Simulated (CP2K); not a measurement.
Input and output of a self-consistent single point for a (001) slab of TiO2 (cut from a parent of space group no. 141; 12 atoms in the cell) (CP2K).

Level of theory: LDA (Pade form), GPW, DZVP-MOLOPT-SR-GTH basis, GTH-PADE potentials (GTH_POTENTIALS) (CP2K).

The change in words: vacuum of 10 angstrom (first run: 14 Å); SURFACE_DIPOLE_CORRECTION: default → T. Reference geometry:
```yaml
crystal:
  lattice:
    - [3.76608, 0.00000, 0.00000]
    - [0.00000, 3.76608, 0.00000]
    - [0.00000, 0.00000, 21.89169]
  atoms:
    - { symbol: Ti, position: [0.00000, 0.50000, 0.33791] }
    - { symbol: Ti, position: [0.00000, 0.00000, 0.66209] }
    - { symbol: O, position: [0.00000, 0.50000, 0.68024] }
    - { symbol: O, position: [0.50000, 0.50000, 0.35607] }
    - { symbol: O, position: [0.00000, 0.00000, 0.31976] }
    - { symbol: O, position: [0.00000, 0.50000, 0.42782] }
    - { symbol: Ti, position: [0.50000, 0.00000, 0.55403] }
    - { symbol: Ti, position: [0.50000, 0.50000, 0.44597] }
    - { symbol: O, position: [0.50000, 0.00000, 0.46413] }
    - { symbol: O, position: [0.00000, 0.00000, 0.57219] }
    - { symbol: O, position: [0.50000, 0.50000, 0.53588] }
    - { symbol: O, position: [0.50000, 0.00000, 0.64394] }
```

Reference input (self-consistent single point, DFT LDA (Pade form), GPW, DZVP-MOLOPT-SR-GTH basis, GTH-PADE potentials (GTH_POTENTIALS)): CUTOFF = 600 Ry; REL_CUTOFF = 50 Ry; SMEAR/METHOD = FERMI_DIRAC; ELECTRONIC_TEMPERATURE = 232.09 K; KPOINTS/SCHEME = MONKHORST-PACK 3 3 1; XC_FUNCTIONAL = PADE; Ti/BASIS_SET = DZVP-MOLOPT-SR-GTH-q12; Ti/POTENTIAL = GTH-PADE-q12; O/BASIS_SET = DZVP-MOLOPT-SR-GTH-q6; O/POTENTIAL = GTH-PADE-q6; METHOD = GPW; EPS_DEFAULT = 1e-10. This run's input differs from it in these lines:

```diff
@@ -11,2 +11,4 @@
     POTENTIAL_FILE_NAME GTH_POTENTIALS
+    SURFACE_DIPOLE_CORRECTION T
+    SURF_DIP_DIR Z
     &QS
@@ -65,3 +67,3 @@
       B 0.00000000 3.76607600 0.00000000
-      C 0.00000000 0.00000000 21.89169500
+      C 0.00000000 0.00000000 17.89169300
       PERIODIC XYZ
@@ -70,14 +72,14 @@
       SCALED
-      Ti       0.00000000     0.50000000     0.33791300
-      Ti       0.00000000     0.00000000     0.66209100
-      O        0.00000000     0.50000000     0.68024400
-      O        0.50000000     0.50000000     0.35606600
-      O        0.00000000     0.00000000     0.31975600
-      O        0.00000000     0.50000000     0.42781500
-      Ti       0.50000000     0.00000000     0.55403200
-      Ti       0.50000000     0.50000000     0.44597300
-      O        0.50000000     0.00000000     0.46412600
-      O        0.00000000     0.00000000     0.57218500
-      O        0.50000000     0.50000000     0.53587900
-      O        0.50000000     0.00000000     0.64393800
+      Ti       0.00000000     0.50000000     0.30167600
+      Ti       0.00000000     0.00000000     0.69832900
+      O        0.00000000     0.50000000     0.72054100
+      O        0.50000000     0.50000000     0.32388700
+      O        0.00000000     0.00000000     0.27945900
+      O        0.00000000     0.50000000     0.41167700
+      Ti       0.50000000     0.00000000     0.56611200
+      Ti       0.50000000     0.50000000     0.43389400
+      O        0.50000000     0.00000000     0.45610600
+      O        0.00000000     0.00000000     0.58832300
+      O        0.50000000     0.50000000     0.54390000
+      O        0.50000000     0.00000000     0.67611800
     &END COORD
```

Output (repeated stretches shortened):

```
 SCF WAVEFUNCTION OPTIMIZATION

  Step     Update method      Time    Convergence         Total energy    Change
     1 NoMix/Diag. 0.20E+00      -     2.06223538      -362.0041638616 -3.62E+02
     2 Broy./Diag. 0.20E+00      -     0.19434358      -356.5738259457  5.43E+00
     3 Broy./Diag. 0.20E+00      -     0.23849330      -360.5892076946 -4.02E+00
     4 Broy./Diag. 0.20E+00      -     0.11909298      -361.9477185470 -1.36E+00
     5 Broy./Diag. 0.20E+00      -     0.03763111      -361.3240579787  6.24E-01
     6 Broy./Diag. 0.20E+00      -     0.01493385      -361.2740196817  5.00E-02
   [... lines left out ...]
 * / \                                                    surface_dipole.F:207 *
 *******************************************************************************

 ===== Routine Calling Stack =====

            9 calc_dipsurf_potential
            8 qs_ks_build_kohn_sham_matrix
            7 rebuild_ks_matrix
            6 qs_ks_update_qs_env
            5 scf_env_do_scf_inner_loop
            4 scf_env_do_scf
            3 qs_energies
            2 qs_forces
            1 CP2K
Abort(1) on node 0 (rank 0 in comm 0): application called MPI_Abort(MPI_COMM_WORLD, 1) - process 0
```

The program stopped after iteration 9 with the message "Dipole correction needs more vacuum space above the surface". 

The starting cell has typed, rounded lattice constants, without a prior relaxation at this level. The slab is cut from that crystal, and its faces are unrelaxed. Its lattice was rescaled by up to half a per cent. Values carry the incompleteness of an atom-centred basis.
